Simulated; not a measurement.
Consider ZrO2 in the fluorite structure (space group Fm-3m, No. 225; a = 5.116 Å).

The values are results of Kohn–Sham DFT with the PBE functional, run with PAW and 420 eV plane waves, no spin-orbit coupling, earlier PAW set, not measurements.

Carriers are added at fixed cell with a uniform background; the Fermi–Dirac width is that of 300 K.

One change was made to it. Results:

The gap between the host's bands goes up by 0.34 eV, from 3.32 eV to 3.66 eV; the Fermi level relative to the doped band's edge (positive inside the band; to 0.05 eV) comes out as +0.50 eV; the gap character remains indirect, X → Γ.

Problem. Which change produced these results?
A. holes 2.0×10^22 cm⁻³
B. electrons 2.0×10^22 cm⁻³
C. holes 5.0×10^21 cm⁻³
D. electrons 7.0×10^21 cm⁻³
E. electrons 3.0×10^21 cm⁻³

Solution. B, electrons 2.0×10^22 cm⁻³. For comparison, the gap between the host's bands in the other runs: electrons 3.0×10^21 cm⁻³ gives 3.39 eV; electrons 7.0×10^21 cm⁻³ gives 3.46 eV; holes 5.0×10^21 cm⁻³ gives 3.51 eV; holes 2.0×10^22 cm⁻³ gives 4.05 eV.

Charged cell with a jellium background: band edges are those of the host's band count, energies are not comparable with the neutral cell, and many-body gap narrowing is missing. No phonon test of stability was made. This is not the structure that ZrO2 has at room temperature and ambient pressure.
